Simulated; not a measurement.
Consider a (110) superlattice of 10 layers of CdSe and 6 of CdTe (both in the zinc blende type), in-plane lattice that of CdSe; the cell holds Cd16Se10Te6 (CdSe held in this type, which need not be the stable form).

Calculation: PBE (plane waves to 420 eV, PAW). Scalar-relativistic, without spin–orbit coupling; with elements this heavy it can move edges by tenths of an eV. Its k-point mesh 6×4×1, Fermi–Dirac width 0.01 eV.

Problem. Predict its period and gap.

Solution. 
```
Item                                                                                               Value
-----------------------------------------------------------------------  -------------------------------
period                                                                                           36.85 Å
in-plane lattice vector                                                                          4.382 Å
strain of bulk CdTe held on this lattice, in plane and along the normal  -6.36 and -6.39 %, then +6.49 %
PBE gap of the superlattice over the mesh and listed points off it                         under 0.05 eV
```
